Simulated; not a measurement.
Data:

End structure of H2 on the 1x1 (100) surface of rock-salt YN (cut with top plane N + Y), one in a 2x2 cell, started at the site 'hollow N-N-Y-Y':

```xyz
34
Lattice="6.9382 0.0000 0.0000 0.0000 6.9382 0.0000 0.0000 0.0000 26.5000" Properties=species:S:1:pos:R:3 pbc="T T T"
N      0.0000     0.0000     9.6770
N      0.0000     3.4691     9.6770
N      3.4691     0.0000     9.6770
N      3.4691     3.4691     9.6770
Y      1.7346     1.7346     9.6348
Y      1.7346     5.2037     9.6348
Y      5.2037     1.7346     9.6348
Y      5.2037     5.2037     9.6348
N      1.7346     1.7346    11.9926
N      1.7346     5.2037    11.9926
N      5.2037     1.7346    11.9926
N      5.2037     5.2037    11.9926
Y      0.0000     0.0000    12.0200
Y      0.0000     3.4691    12.0200
Y      3.4691     0.0000    12.0200
Y      3.4691     3.4691    12.0200
N      0.0000    -0.0008    14.4763
N      0.0000     3.4699    14.4763
N      3.4691    -0.0001    14.4783
N      3.4691     3.4692    14.4783
Y      1.7351     1.7346    14.4490
Y      1.7352     5.2037    14.4491
Y      5.2031     1.7346    14.4490
Y      5.2030     5.2037    14.4491
N      1.7308     1.7346    16.7797
N      1.7355     5.2037    16.7824
N      5.2074     1.7346    16.7797
N      5.2028     5.2037    16.7824
Y      0.0000     0.0007    16.8186
Y      0.0000     3.4684    16.8186
Y      3.4691     0.0013    16.8243
Y      3.4691     3.4679    16.8243
H      3.0913     1.7346    19.6684
H      3.8469     1.7346    19.6684
```

Model: 34-atom slab, 7.2 Å thick at the start under the adsorbate (thin: gaps and levels are the slab's own), 3x3x1 mesh, Fermi-Dirac 0.01 eV, dipole correction, 16 atoms held, the rest relaxed; symmetry of the start imposed; no spin, no spin-orbit, no U. At the end no host atom lies within bonding distance. In D3-corrected PBE this state lies 0.04 eV over the lowest of the starts that converged ('top Y').

A negative adsorption energy means that the adsorbate is more stable on the surface than in its reference.

Task: Estimate the adsorption energy against H2(g) that PBE with D3(BJ) dispersion returns for this input.

Result: -0.087 eV

Task: Give the change of the step from the bottom to the top vacuum level, against the clean slab at the level PBE with D3(BJ) dispersion.

Result: -0.062 eV
